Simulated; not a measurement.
```
CELL_PARAMETERS angstrom
      4.05397     0.00000     0.00000
      0.00000     4.05397     0.00000
      0.00000     0.00000    36.44493
ATOMIC_POSITIONS crystal
  Zn 0.00000 0.00000 0.99724
  Se 0.50000 0.00000 0.03646
  Zn 0.50000 0.50000 0.07570
  Se 0.00000 0.50000 0.11499
  Zn 0.00000 0.00000 0.15436
  Se 0.50000 0.00000 0.19334
  Cd 0.50000 0.50000 0.24015
  S  0.00000 0.50000 0.28266
  Cd 0.00000 0.00000 0.32519
  S  0.50000 0.00000 0.36763
  Cd 0.50000 0.50000 0.41012
  S  0.00000 0.50000 0.45257
  Cd 0.00000 0.00000 0.49505
  S  0.50000 0.00000 0.53750
  Cd 0.50000 0.50000 0.57998
  S  0.00000 0.50000 0.62243
  Cd 0.00000 0.00000 0.66491
  S  0.50000 0.00000 0.70736
  Cd 0.50000 0.50000 0.74983
  S  0.00000 0.50000 0.79227
  Cd 0.00000 0.00000 0.83474
  S  0.50000 0.00000 0.87719
  Cd 0.50000 0.50000 0.91965
  S  0.00000 0.50000 0.96235
```

Computed with PBE (plane waves to 420 eV, PAW). No spin–orbit coupling; PBE gaps are too small against experiment. Its k-point mesh 6×6×1, Fermi–Dirac width 0.01 eV.

This cell holds two materials in layers. Name them, and give its gap.

A (001) superlattice of 3 double layers of ZnSe and 9 of CdS (both in the zinc blende type), in-plane lattice that of ZnSe; the cell holds Zn3Se3Cd9S9; its two interfaces are unlike, and offsets are their mean (CdS held in this type, which need not be the stable form).
```
Item                                                                                   Result
----------------------------------------------------------------------  ---------------------
strain of bulk CdS held on this lattice, in plane and along the normal  -3.25 %, then +4.47 %
PBE gap of the superlattice over the mesh and listed points off it                    0.79 eV
```
